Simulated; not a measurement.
Consider TiTe₂ in the CdI2 type structure (space group P-3m1, No. 164; layered, stacked along the Cartesian z axis).

```
TiTe2
1.0
    3.78396     0.00000     0.00000
   -1.89198     3.27701     0.00000
    0.00000     0.00000     6.60161
Ti Te
1 2
Direct
  0.00000   0.00000   0.00000
  0.33333   0.66667   0.25685
  0.66667   0.33333   0.74315
```

All numbers come from plane-wave PAW DFT at the r2SCAN+rVV10 level (unnamed code 500 eV), no spin-orbit coupling.

For the base:

| Quantity | Result |
|---|---|
| Band gap | zero |
| Density | 6.15 g/cm³ |
| Gap character | absent |

One thing is altered: every Te is replaced by S; the structure is relaxed again.

**Question.** How does this affect the band gap, density, gap character and valence-band top at Γ?

**Answer.** The band gap changes from zero to 0.13 eV; the density decreases by 2.93 g/cm³ (6.15 g/cm³ → 3.22 g/cm³); the gap character goes from absent to indirect, Γ → L; the valence-band top at Γ (three highest levels, from the VBM) amounts to 0.00, 0.00, -0.15 eV.

No phonon test of stability was made. The final runs are not spin-polarised. The zero or small gap of TiS2 can change with the level of theory.
